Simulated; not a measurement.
**ZnCu2GeS4, pressure series**

Take ZnCu2GeS4 (space group I-4, No. 82; a = 5.3598 Å, c = 10.6502 Å) as the base.

Cell and atoms are relaxed at each pressure.

Calculations: PBE (PAW, without spin-orbit coupling).

Notes on the quantities. enthalpy: H = E + PV relative to the base's energy.

```tsv
variant	band gap	electron mass	hole mass	enthalpy
base	0.47 eV	0.10 mₑ along c, 0.11 mₑ across (at Γ)	0.12 mₑ along c, 0.94 mₑ across (at Γ)	–
pressure 3 GPa	0.63 eV	0.12 mₑ along c, 0.13 mₑ across (at Γ)	0.14 mₑ along c, 0.86 mₑ across (at Γ)	+0.35 eV/atom
pressure 7 GPa	0.81 eV	0.15 mₑ (at Γ)	0.17 mₑ along c, 0.81 mₑ across (at Γ)	+0.80 eV/atom
pressure 15 GPa	1.11 eV	0.19 mₑ (at Γ)	0.20 mₑ along c, 0.69 mₑ across (at Γ)	+1.65 eV/atom
pressure 30 GPa	1.38 eV	–	0.24 mₑ along c, 0.59 mₑ across (at Γ)	+3.13 eV/atom
```

Load acts through the strain it causes; cell and atoms are relaxed under it. Effective masses come from finite differences of ±0.01 Å⁻¹. No phonon test of stability was made. No other phases were tried under pressure. All final runs are without spin polarisation.
